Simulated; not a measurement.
# Cs2AgBiBr6: energy against volume

Cs2AgBiBr6 (Fm-3m, 33.242 Å³/atom and stress up to 0.01 GPa in the relaxed cell, cube axes along x, y and z) under hydrostatic pressure, with the cell free. LDA in a plane-wave DFT program (PAW, default set), 420 eV, 5×5×5 Γ-centred mesh, Fermi-Dirac smearing 0.05 eV; ions are relaxed, or left where forces stay under 0.02 eV/Å, within the symmetry of each cell. Against the start cell, which lies near the measured one, the relaxed cell differs by -6.2 % in volume; the values below rest on it.

Here V stands for volume and E for E less E0.

```csv
volume (Å³/atom),E less E0 (meV/atom),pressure (GPa)
35.7988,17.42,-2.01
34.3553,3.64,-1.00
33.2416,0.00,-0.01
32.9389,0.27,0.30
32.5717,1.41,0.70
31.9070,5.94,1.50
30.8503,?,?
```

Fit E of the 6 rows that show it with the third-order Birch-Murnaghan form, a cubic in V^(-2/3). With u = V^(-2/3) - 0.0964, the rows have u = -0.0043365, -0.0017754, 0.0003265, 0.0009182, 0.0016482, 0.0030053. Least squares gives E = 0.096 - 565.0·u + 816992·u² + 6004898·u³. Residuals (row less fit): 0.000, -0.001, 0.001, -0.001, -0.001, 0.000; standard error 0.001 (degrees of freedom: 2). Its minimum lies at u = 0.0003445, so V0 = (0.0967445)^(-3/2) = 33.23. There d²E/du² = 1646000 and d³E/du³ = 3.603e7, so B0 = (4/9) × 33.23^(-7/3) × 1646000 × 0.160218 = 33.0 GPa (the last factor turns the table's units into GPa), and B0' = 4 + (2/3) × 0.0967445 × (3.603e7)/1646000 = 5.4. B0' rests on the cubic coefficient alone and has a standard error of 0.1 from these residuals.

Estimate the missing E (V = 30.8503); what did the run itself give?

u = 0.0052624, so E = 0.096 - 565.0 × 0.0052624 + 816992 × 0.0052624² + 6004898 × 0.0052624³ = 20.623 meV/atom. The calculation gives 20.57 meV/atom, 0.053 meV/atom below the prediction (0.3 % of the range of E in the table). The row lies outside the fitted rows, so this is an extrapolation. The scatter of the fitted rows lies at the last printed digit.

The primitive cell can neither tilt nor turn polar against its symmetry, as such crystals can under strain. The start is a measured cell from the literature; how it stands against other phases or cation orders wasn't checked. Spin-orbit coupling is left out, which can shift these values for the heavy elements here. Other structures, which can take over under pressure, weren't tried. The same form fitted to the pressure column gives B0' = 5.4; series where the two differ by over 0.4 aren't shown. Rows are the converged runs of the series near zero and its far end, less any whose ions stayed unrelaxed beside relaxed ones; series whose fitted rows scatter by over a few per cent of the range, as at a crossing or softening among them, aren't shown in this form.
